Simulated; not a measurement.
Consider a (001) superlattice of 15 double layers of MgTe and 1 of CdTe (both in the zinc blende type), in-plane lattice that of InSb; the cell holds Mg15Te16Cd1 (MgTe held in this type, which need not be the stable form).

Calculation: PBE (plane waves to 420 eV, PAW). No spin–orbit coupling; with elements this heavy it can move edges by tenths of an eV. Its k-point mesh 5×5×1, Fermi–Dirac width 0.01 eV.

Q: Predict its period and gap.

A: 
- period = 50.73 Å
- in-plane lattice vector = 4.696 Å
- strain of bulk MgTe held on this lattice, in plane and along the normal = +2.02 %, then -2.78 %
- strain of bulk CdTe held on this lattice, in plane and along the normal = +0.37 %, then -0.44 %
- PBE gap of the superlattice over the mesh and listed points off it = 1.97 eV
